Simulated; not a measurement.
Antifluorite Na2Te, treated with rVV10 (plane waves, PAW).

Numerical settings: plane-wave cutoff 520 eV, 8×8×8 k mesh, Fermi–Dirac smearing 0.01 eV, scalar-relativistic PAW data made under PBE.

Cell (relaxed at this level):

```cif
data_Na2Te
_chemical_formula_sum 'Na2 Te1'
_space_group_name_H-M_alt 'P 1'
_space_group_IT_number 1
_cell_length_a 5.15505
_cell_length_b 5.15505
_cell_length_c 5.15505
_cell_angle_alpha 60.000
_cell_angle_beta 60.000
_cell_angle_gamma 60.000
loop_
_space_group_symop_operation_xyz
  'x, y, z'
loop_
_atom_site_label
_atom_site_type_symbol
_atom_site_fract_x
_atom_site_fract_y
_atom_site_fract_z
_atom_site_occupancy
Na1 Na 0.25000 0.25000 0.25000 1
Na2 Na 0.75000 0.75000 0.75000 1
Te1 Te 0.00000 0.00000 0.00000 1
```

Question: Estimate the bulk modulus, band gap and pressure derivative B′ of the bulk modulus that the calculation returns.

Answer: 
- bulk modulus = 20.4 GPa
- band gap = 1.85 eV
- pressure derivative B′ of the bulk modulus = 4.3

Spin–orbit coupling is not included; with these elements it can move the gap by several tenths of an eV or more.

The result took roughly 70 core-seconds.
